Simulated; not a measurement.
# A computed series for Cs2AgBiBr6: response to strain

The reference is Cs₂AgBiBr₆ (space group Fm-3m, No. 225; a = 11.4791 Å).

Strains are applied to the cell and any free atomic positions relax.

The values are results of PBE (PAW; 420 eV plane waves; no spin-orbit coupling), not measurements.

```csv
isotropic strain (%),band gap (eV)
0,1.33
0.75,?
1.5,1.40
2.25,1.44
3,1.47
```

Task: Fit E_g = E₀ + Dε (ε in %) to the rows shown and predict the withheld row.

Result: Least squares on the printed values gives E₀ = 1.33 eV, D = 47.2 meV per % of strain (largest residual 0.00 eV); this predicts 1.37 eV, and the run gives 1.36 eV, in agreement.

Spin-orbit coupling, missing from the scalar runs, can matter with Bi. No phonon test of stability was made.
